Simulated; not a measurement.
The parent structure is YN in the rock salt structure (space group Fm-3m, No. 225; a = 4.906 Å). Axes: x, y, z lie along the cube axes.

Level of theory: plane-wave PAW DFT at the PBE level (unnamed code 420 eV), without spin-orbit coupling.

Now apply this change: the cell is stretched by 1.50 % along z with no lateral relaxation; the atoms relax in the strained cell.

Predict the stress tensor and what it implies for the stiffness.

Stress of the strained cell less that of the base (GPa, compression positive):
```
  -1.20    0.00    0.00
   0.00   -1.20    0.00
   0.00    0.00   -4.28
```

Then −Δσ_ii/ε with ε = 0.0150 gives secant stiffness values (nonlinear terms included at this strain): C33 ≈ 285 GPa, C13 ≈ 80 GPa and C23 ≈ 80 GPa.

No phonon test of stability was made.
